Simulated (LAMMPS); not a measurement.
Size series of C (diamond structure), shape sphere, heated in steps at 6 × 10¹² K/s; the temperatures below hold for this very fast heating.

Computed with classical MD, pair style gw, file SiC.gw; code LAMMPS.

```
atoms            melting temperature  energy above bulk  surface mobile from
-----  -----------------------------  -----------------  -------------------
275                                -      0.569 eV/atom               2040 K
633                                …      0.424 eV/atom               2040 K
1911   about 2340 K (steps of 120 K)      0.272 eV/atom               2160 K
```

The 275-atom particle is largely disordered already at 1200 K and loses the rest of its crystalline order at about 1860 K, so its 2040 K marks motion in a disordered particle, not a mobile surface on a crystal.

### Question
What belongs in the gaps?

### Answer

- 633, melting temperature: about 2100 K (steps of 120 K)

Caution: the potential SiC.gw is made for SiC, not for the elements.

Caution: at ambient pressure real C sublimes or decomposes before or as it melts, so this liquid is the model's.

Caution: in nature this polymorph isn't the stable one over the whole range of temperature at this pressure, and short runs keep a crystal in its starting form.
